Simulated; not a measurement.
Input and output of a self-consistent single point for CdIn2O4 (Fd-3m, 14 atoms in the cell) (unnamed code).

Method of the run: PBE, PAW files (plane waves; the unnamed code).

```yaml
crystal:
  lattice:
    - [0.00000, 4.61102, 4.61102]
    - [4.61102, 0.00000, 4.61102]
    - [4.61102, 4.61102, 0.00000]
  atoms:
    - { symbol: Cd, position: [0.25000, 0.25000, 0.25000] }
    - { symbol: Cd, position: [0.00000, 0.00000, 0.00000] }
    - { symbol: In, position: [0.12500, 0.62500, 0.62500] }
    - { symbol: In, position: [0.62500, 0.62500, 0.12500] }
    - { symbol: In, position: [0.62500, 0.12500, 0.62500] }
    - { symbol: In, position: [0.62500, 0.62500, 0.62500] }
    - { symbol: O, position: [0.86175, 0.86175, 0.86175] }
    - { symbol: O, position: [0.83525, 0.38825, 0.38825] }
    - { symbol: O, position: [0.86175, 0.86175, 0.41475] }
    - { symbol: O, position: [0.38825, 0.83525, 0.38825] }
    - { symbol: O, position: [0.41475, 0.86175, 0.86175] }
    - { symbol: O, position: [0.38825, 0.38825, 0.38825] }
    - { symbol: O, position: [0.86175, 0.41475, 0.86175] }
    - { symbol: O, position: [0.38825, 0.38825, 0.83525] }
```

Reference input (self-consistent single point, DFT, PBE, plane waves, PAW files): basis.ecutwfc = 420 eV; kpoints.mp_grid.grid = 6 6 6; hamiltonian.xc = pbe; hamiltonian.pseudopotentials = {kind: paw} (the program's default PAW files); scf.occupations.method = fixed. This run's input differs from it in these lines:

Unnamed-code input:
```diff
@@ -23,2 +23,3 @@
   ecutwfc: 420.0 eV
+  ecutrho_ratio: 2
 kpoints:
```

Output, abridged:

```
SCF iter   1: F=—  HF=-43442.986746 eV  |F-HF|=—  |Δ(HF+E_count)|=         —  Δρ=7.22e-2  dr2=8.04e0  ethr=3.10e-3  ⟨swp⟩=5.0  Hψ=4103  notcnv=0  defer=192
all-band conjugate gradients solve this SCF's bands
preconditioner: auto → Resta (q_TF=auto, 2.579 Å⁻¹)
SCF iter   2: F=—  HF=-43440.767655 eV  |F-HF|=—  |Δ(HF+E_count)|=    2.22e0  Δρ=2.98e-2  dr2=1.45e0  ethr=3.10e-3  ⟨swp⟩=2.5  Hψ=2807  notcnv=0  defer=167
   [... lines left out ...]
SCF iter   6: F=—  HF=-43440.508875 eV  |F-HF|=—  |Δ(HF+E_count)|=   3.57e-3  Δρ=3.59e-4  dr2=2.27e-4  ethr=2.54e-6  ⟨swp⟩=2.0  Hψ=1816  notcnv=0  defer=192
SCF iter   7: F=—  HF=-43440.509106 eV  |F-HF|=—  |Δ(HF+E_count)|=   2.31e-4  Δρ=9.00e-5  dr2=1.77e-5  ethr=1.62e-7  ⟨swp⟩=2.0  Hψ=2133  notcnv=0  defer=152
SCF iter   8: F=—  HF=-43440.509589 eV  |F-HF|=—  |Δ(HF+E_count)|=   4.84e-4  Δρ=1.91e-5  dr2=7.90e-7  ethr=1.26e-8  ⟨swp⟩=2.0  Hψ=2232  notcnv=0  defer=104
SCF iter   9: F=-43440.509590 eV  HF=-43440.509590 eV  |F-HF|=3.97e-8  |Δ(HF+E_count)|=   9.71e-7  Δρ=3.66e-6  dr2=3.00e-8  ethr=7.14e-11  ⟨swp⟩=10.9  Hψ=6637  notcnv=0
SCF 1 converged in 9 iterations: F = -43440.509590 eV  dr2 = 3.00e-8
Free energy (F): -43440.509590 eV
Internal energy: -43440.509590 eV  (E = F + TS)
E sigma→0 (E₀):  -43440.509590 eV
Fermi energy:    8.460451 eV
--- Forces (eV/Å), atoms counted from 1 ---
  atom   1  Cd     0.00000000    -0.00000000     0.00000000
  atom   2  Cd     0.00000000    -0.00000000     0.00000000
  atom   3  In    -0.00000000    -0.00000000     0.00000000
  atom   4  In    -0.00000000    -0.00000000     0.00000000
  atom   5  In    -0.00000000    -0.00000000     0.00000000
  atom   6  In    -0.00000000     0.00000000    -0.00000000
  atom   7  O      0.11686082     0.11686082     0.11686082
  atom   8  O     -0.11686082     0.11686082     0.11686082
  atom   9  O     -0.11686082    -0.11686082     0.11686082
   [... lines left out ...]
       -0.000000      -0.000000       4.757757
  P = ⅓ Tr σ = 4.7578 GPa (47.578 kbar)
  The stress holds the Pulay correction, which leaves out the density cutoff's part. Without it, at fixed plane waves, as pw.x and ABINIT print it …
settings of this run that can trade accuracy for cost: basis.ecutrho_ratio < 4. Do not mix this run's numbers with those of runs without the same settings …
```

The run converged in 9 iterations. Against the reference run the free energy falls by 2.3 meV/atom, the pressure goes from 4.42 to 4.76 GPa, the largest force hardly changes (0.198 to 0.202 eV/Å) and the gap on the mesh hardly changes (1.041 to 1.042 eV). The full log also holds: “WARN basis.ecutrho_ratio = 2 (ecutrho = 840 eV) is below the records' recommended cutoff”.

The starting cell comes from a database of computed structures (which also holds hypothetical and non-ambient phases and stackings), without a prior relaxation at this level. The unnamed code's pressure includes its estimate of the finite-basis (Pulay) stress. The density cutoff (840 eV) lies below the one recommended for these files; the plane-wave cutoff of 420 eV is the same in both runs.
